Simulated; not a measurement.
**HF on monolayer 1H WS2, one in a 3x3 cell, started at the site 'over W at depth 1.6 Å'**

Host crystal: monolayer 1H WS2, with a band gap (PBE, scalar-relativistic without spin-orbit coupling).

Computed with PBE with D3(BJ) dispersion (plane waves to 420 eV, PAW).

Slab: 29 atoms; k 2x2x1, smearing 0.01 eV, dipole-corrected; 1 atoms held, the rest relaxed; no symmetry held; no spin, no spin-orbit, no U. At the end no host atom lies within bonding distance. In D3-corrected PBE it is, or lies within 0.03 eV of, the lowest of the starts that converged.

- adsorption energy against HF(g) = -0.18 eV
- change of the step from the bottom to the top vacuum level, against the clean slab = 0.78 eV
- energy released by relaxation = 0.76 eV
- height of the binding atom over the mean of the host atoms within 0.3 Å of the top one = 2.921 Å
- nearest host atoms of the binding atom = S at 3.16 Å, S at 3.67 Å, S at 3.70 Å
- largest move of a host atom = 0.02 Å
- note = in the relaxation the adsorbate left its starting site by 0.7 Å
- cost = about 10 core-minutes (a rough figure)

A negative adsorption energy means that the adsorbate is more stable on the surface than in its reference.
